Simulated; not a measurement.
The reference is SiO₂ (space group C222_1, No. 20; a = 4.9940 Å, b = 8.8382 Å, c = 8.3295 Å).

The values are results of PBEsol, scalar-relativistic without spin-orbit coupling, not measurements.

Base values:

```
Quantity                 Value
-------------  ---------------
Electron mass   0.55 mₑ (at Γ)
Gap character  indirect, Y → Γ
```

One thing is altered: cell and atoms relaxed at a pressure of 10 GPa.

**Question.** Predict the new electron mass and gap character.

**Answer.** The electron mass goes from 0.55 mₑ (at Γ) to 0.48 mₑ (at Γ); the gap character becomes indirect, Y–C₀ (75 % along) → Γ (base: indirect, Y → Γ).

Load acts through the strain it causes; cell and atoms are relaxed under it. Effective masses come from finite differences of ±0.01 Å⁻¹. Stability against distortions was not tested. No other phases were tried under pressure. The base started in P2_1 and relaxed to C222_1 at this level.
